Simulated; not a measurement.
```yaml
crystal:
  lattice:
    - [6.35655, 0.00000, 0.00000]
    - [0.00000, 5.79656, 0.00000]
    - [0.00000, 0.00000, 13.94573]
  atoms:
    - { symbol: Zn, position: [0.99251, 0.98839, 0.99993] }
    - { symbol: O, position: [0.97307, 0.34697, 0.00571] }
    - { symbol: Zn, position: [0.67416, 0.48839, 0.99993] }
    - { symbol: O, position: [0.69360, 0.84697, 0.00571] }
    - { symbol: Zn, position: [0.49251, 0.98839, 0.10804] }
    - { symbol: O, position: [0.47307, 0.34697, 0.10227] }
    - { symbol: Zn, position: [0.17416, 0.48839, 0.10804] }
    - { symbol: O, position: [0.19360, 0.84697, 0.10227] }
    - { symbol: Cd, position: [0.99810, 0.99731, 0.22372] }
    - { symbol: O, position: [0.00813, 0.38809, 0.22309] }
    - { symbol: Cd, position: [0.66856, 0.49731, 0.22372] }
    - { symbol: O, position: [0.65854, 0.88809, 0.22309] }
    - { symbol: Cd, position: [0.49704, 0.00210, 0.35647] }
    - { symbol: O, position: [0.50369, 0.38870, 0.35660] }
    - { symbol: Cd, position: [0.16963, 0.50210, 0.35647] }
    - { symbol: O, position: [0.16297, 0.88870, 0.35660] }
    - { symbol: Cd, position: [0.99817, 0.00314, 0.48838] }
    - { symbol: O, position: [0.00200, 0.38930, 0.48794] }
    - { symbol: Cd, position: [0.66850, 0.50314, 0.48838] }
    - { symbol: O, position: [0.66466, 0.88930, 0.48794] }
    - { symbol: Cd, position: [0.49817, 0.00314, 0.61960] }
    - { symbol: O, position: [0.50200, 0.38930, 0.62004] }
    - { symbol: Cd, position: [0.16850, 0.50314, 0.61960] }
    - { symbol: O, position: [0.16466, 0.88930, 0.62004] }
    - { symbol: Cd, position: [0.99704, 0.00210, 0.75151] }
    - { symbol: O, position: [0.00369, 0.38870, 0.75138] }
    - { symbol: Cd, position: [0.66963, 0.50210, 0.75151] }
    - { symbol: O, position: [0.66297, 0.88870, 0.75138] }
    - { symbol: Cd, position: [0.49810, 0.99731, 0.88426] }
    - { symbol: O, position: [0.50813, 0.38809, 0.88488] }
    - { symbol: Cd, position: [0.16856, 0.49731, 0.88426] }
    - { symbol: O, position: [0.15854, 0.88809, 0.88488] }
```

These are PBE (plane waves to 420 eV, PAW) values and carry that method's errors. No spin–orbit coupling; PBE gaps are too small against experiment. Its k-point mesh 5×5×2, Fermi–Dirac width 0.01 eV.

Q: This cell holds two materials in layers. Name them, and give its gap.

A: A (11-20) superlattice of 2 layers of ZnO and 6 of CdO (both in the wurtzite type), in-plane lattice that of CdO; the cell holds Zn4O16Cd12 (CdO held in this type, which need not be the stable form).
- strain of bulk ZnO held on this lattice, in plane and along the normal = +11.91 and +9.50 %, then -7.50 %
- PBE gap of the superlattice over the mesh and listed points off it = under 0.05 eV (an upper bound: the bands may meet between these points, so PBE may leave no gap at all)
